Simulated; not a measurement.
**NaF, response to strain**

Take NaF in the rock salt structure (space group Fm-3m, No. 225; a = 4.702 Å) as the base. Axes: x, y, z lie along the cube axes.

Strains are applied to the cell and any free atomic positions relax; under biaxial strain the out-of-plane vector relaxes too; under stress the whole cell relaxes.

The values are results of PBE, PAW, 420 eV (no spin-orbit coupling), not measurements.

Notes on the quantities. pressure: mean of the normal stresses, compression positive; energy relative to the base: free energy F.

| case | volume per atom | pressure | energy relative to the base | electron mass | space group |
|---|---|---|---|---|---|
| base | 12.99 Å³ | -0.01 GPa | 0 meV/atom | 0.56 mₑ (at Γ) | Fm-3m (No. 225) |
| biaxial strain +0.70 %, plane normal [001], relaxed out of plane | 13.13 Å³ | -0.45 GPa | +0.4 meV/atom | 0.57 mₑ (at Γ) | I4/mmm (No. 139) |
| biaxial strain +0.94 %, plane normal [001], relaxed out of plane | 13.17 Å³ | -0.60 GPa | +0.7 meV/atom | 0.57 mₑ (at Γ) | I4/mmm (No. 139) |
| biaxial strain +1.36 %, plane normal [001], relaxed out of plane | 13.26 Å³ | -0.84 GPa | +1.5 meV/atom | 0.57 mₑ (at Γ) | I4/mmm (No. 139) |
| biaxial strain +0.40 %, plane normal [111], relaxed out of plane | 13.06 Å³ | -0.24 GPa | +0.1 meV/atom | 0.57 mₑ (at Γ) | R-3m (No. 166) |
| isotropic strain −4.87 % | 11.18 Å³ | 9.41 GPa | +46 meV/atom | 0.56 mₑ (at Γ) | Fm-3m (No. 225) |
| isotropic strain −1.58 % | 12.38 Å³ | 2.37 GPa | +4.3 meV/atom | 0.56 mₑ (at Γ) | Fm-3m (No. 225) |
| uniaxial strain ε_zz = +2.15 % | 13.27 Å³ | -0.87 GPa | +1.6 meV/atom | 0.57 mₑ (at Γ) | I4/mmm (No. 139) |
| tensor shear ε_xy = −1.60 % | 12.99 Å³ | -0.01 GPa | +1.1 meV/atom | 0.56 mₑ (at Γ) | Immm (No. 71) |
| uniaxial stress, 5 GPa compression along z | 12.65 Å³ | – | +8.5 meV/atom | – | I4/mmm (No. 139) |

The levels and masses belong to the bands next to the band gap. Masses are band curvatures over ±0.01 Å⁻¹ around the edge. Stability under load was not tested beyond the relaxation.
